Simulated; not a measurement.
**KI, response to strain**

Consider KI in the rock salt structure (space group Fm-3m, No. 225).

```xyz
2
Lattice="0.0000 3.5912 3.5912 3.5912 0.0000 3.5912 3.5912 3.5912 0.0000" Properties=species:S:1:pos:R:3 pbc="T T T"
K      0.0000     0.0000     0.0000
I      3.5912     3.5912     3.5912
```

Cartesian axes are those of the cell as printed.

Strains are applied to the cell and any free atomic positions relax; under biaxial strain the out-of-plane vector relaxes too.

Method: PBE, spin-orbit coupling left out.

Notes on the quantities. energy relative to the base: free energy F.

```json
[
 {"variant": "base", "energy relative to the base": "0 meV/atom", "band gap": "3.86 eV", "electron mass": "0.34 mₑ (at Γ)"},
 {"variant": "biaxial strain −3.00 %, plane normal [001], relaxed out of plane", "energy relative to the base": "+8.0 meV/atom", "band gap": "3.97 eV", "electron mass": "0.31 mₑ out of plane, 0.34 mₑ in plane (at Γ)"},
 {"variant": "biaxial strain −2.50 %, plane normal [001], relaxed out of plane", "energy relative to the base": "+5.4 meV/atom", "band gap": "3.95 eV", "electron mass": "0.32 mₑ out of plane, 0.34 mₑ in plane (at Γ)"},
 {"variant": "biaxial strain −2.00 %, plane normal [001], relaxed out of plane", "energy relative to the base": "?", "band gap": "?", "electron mass": "0.32 mₑ out of plane, 0.34 mₑ in plane (at Γ)"},
 {"variant": "biaxial strain −0.50 %, plane normal [001], relaxed out of plane", "energy relative to the base": "+0.2 meV/atom", "band gap": "3.87 eV", "electron mass": "0.34 mₑ (at Γ)"},
 {"variant": "biaxial strain +0.50 %, plane normal [001], relaxed out of plane", "energy relative to the base": "+0.2 meV/atom", "band gap": "3.84 eV", "electron mass": "0.34 mₑ (at Γ)"},
 {"variant": "biaxial strain +1.00 %, plane normal [001], relaxed out of plane", "energy relative to the base": "+0.7 meV/atom", "band gap": "3.82 eV", "electron mass": "0.34 mₑ (at Γ)"},
 {"variant": "biaxial strain +1.50 %, plane normal [001], relaxed out of plane", "energy relative to the base": "+1.6 meV/atom", "band gap": "3.80 eV", "electron mass": "0.34 mₑ (at Γ)"},
 {"variant": "biaxial strain +2.50 %, plane normal [001], relaxed out of plane", "energy relative to the base": "+4.3 meV/atom", "band gap": "3.77 eV", "electron mass": "–"},
 {"variant": "biaxial strain +3.00 %, plane normal [001], relaxed out of plane", "energy relative to the base": "+6.1 meV/atom", "band gap": "3.75 eV", "electron mass": "?"}
]
```

Problem. What belongs in the blanks?

Solution. 
- biaxial strain −2.00 %, plane normal [001], relaxed out of plane, energy relative to the base: +3.4 meV/atom
- biaxial strain −2.00 %, plane normal [001], relaxed out of plane, band gap: 3.93 eV
- biaxial strain +3.00 %, plane normal [001], relaxed out of plane, electron mass: 0.36 mₑ out of plane, 0.34 mₑ in plane (at Γ)

Spin-orbit coupling, missing from the scalar runs, can matter with I. Masses are band curvatures over ±0.01 Å⁻¹ around the edge. Whether these cells are dynamically stable was not tested.
